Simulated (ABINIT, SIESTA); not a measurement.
A SIESTA input for a self-consistent single point of a (100) slab of ZrO2 (cut from a parent of space group no. 225; 6 atoms in the cell) (DFT, GGA PBE, numerical atomic orbitals DZP, PseudoDojo PBE standard norm-conserving potentials (rewritten from UPF to PSML)):

```
# files in the folder: O.psml Zr.psml (PseudoDojo PBE standard)
SystemName  ZrO2
SystemLabel ZrO2

NumberOfAtoms                6
NumberOfSpecies              2
%block ChemicalSpeciesLabel
  1 8 O
  2 40 Zr
%endblock ChemicalSpeciesLabel
LatticeConstant              1.0 Ang
%block LatticeVectors
     3.516856000    0.000000000    0.000000000
    -3.516856000    3.516856000    0.000000000
     0.000000000    0.000000000   15.817600000
%endblock LatticeVectors
AtomicCoordinatesFormat      Fractional
%block AtomicCoordinatesAndAtomicSpecies
     0.500000000    0.500000000    0.379324000  1
     0.500000000    0.000000000    0.379324000  1
     0.500000000    0.000000000    0.540227000  1
     0.500000000    0.500000000    0.540227000  1
     0.000000000    0.000000000    0.620676000  2
     0.000000000    0.500000000    0.459773000  2
%endblock AtomicCoordinatesAndAtomicSpecies

XC.functional                GGA
XC.authors                   PBE
PAO.BasisSize                DZP
PAO.EnergyShift              0.01 Ry
MeshCutoff                   350 Ry
%block kgrid.MonkhorstPack
   11   0   0  0.0
    0  11   0  0.0
    0   0   1  0.0
%endblock kgrid.MonkhorstPack
OccupationFunction           FD
ElectronicTemperature        580.23 K

MaxSCFIterations             150
SCF.Mixer.Method             Broyden
SCF.Mixer.Weight             0.2
SCF.Mixer.History            6
SCF.DM.Tolerance             1.0E-05
Diag.ParallelOverK           true
WriteForces                  true
```

Question: Give the ABINIT input for the same structure, mesh, smearing and functional.

Answer: One input that does it (others would too):

```
# ZrO2, JTH v2.0 PBE PAW
pp_dirpath "./"
pseudos "O.GGA_PBE-JTH.xml, Zr.GGA_PBE-JTH.xml"
acell 3*1.0
rprim
         6.6458946597    0.0000000000    0.0000000000
        -6.6458946597    6.6458946597    0.0000000000
         0.0000000000    0.0000000000   29.8909319489
natom 6
ntypat 2
znucl 8 40
typat 1 1 1 1 2 2
xred
         0.5000000000    0.5000000000    0.3793240000
         0.5000000000    0.0000000000    0.3793240000
         0.5000000000    0.0000000000    0.5402270000
         0.5000000000    0.5000000000    0.5402270000
         0.0000000000    0.0000000000    0.6206760000
         0.0000000000    0.5000000000    0.4597730000
ecut 653 eV
pawecutdg 1306 eV
occopt 3
tsmear 0.00183747
nband 31
kptopt 1
ngkpt 11 11 1
nshiftk 1
shiftk 0 0 0
nstep 80
toldfe 1.0e-09
diemac 20
prtwf 0
prtden 0
```

Basis, cutoffs, solver keys and any potentials are the target program's own. This input uses DFT, PBE, plane waves, PAW (JTH v2.0 PBE PAW).

The starting cell comes from a database of computed structures (which also holds hypothetical and non-ambient phases and stackings), without a prior relaxation at this level. The slab is cut from that crystal, and its faces are unrelaxed. Its lattice was rescaled in the plane by a random factor within 2.5 % of one.
